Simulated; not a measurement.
Be2C (antifluorite type), crystal, 96 atoms, at several temperatures near zero pressure, 2.8 to 5.0 ps sampled at each; residual pressures blur the volumes. Method: PBE (plane waves, PAW). The rows are independent simulations of a few picoseconds. k-points: Γ only; no spin polarisation or spin-orbit coupling. On one frame of each DFT run, denser k-meshes moved the pressure by -0.73 to -0.54 GPa and the forces by up to 0.07 eV/Å rms. Nuclei are classical. Block errors of the runs reach ±1 K and ±0.04 GPa; they miss slow fluctuations and the cell's size. Runs that failed, or whose walks weren't shown free of jumps between electronic states, aren't listed. In preparation the cell's shape was held.

```
T (K)  P (GPa)  V (Å³/atom)  first peak of g(Be-C) (Å)  its height
-----  -------  -----------  -------------------------  ----------
307       0.05         6.87                       1.87        11.3
1110     -1.40         7.19                       1.87         5.9
1758      1.23         7.33                       1.85           ?
```

Problem. Fit 1/h² linearly in T on the other rows and predict the withheld entries (an extrapolation); show the fit.

Solution. 
- Height h of the first peak: the line through the two other rows gives 1/h² = -0.0001574 + 2.60e-5 × T, so 4.7 at T = 1758. The run gave 4.7, 0.0 above the line (0 % of the span of this column). The peak's width squared grows about as T for classical harmonic bonds, and its height falls as one over the width; the bins of 0.04 Å flatten the sharpest peaks a little.
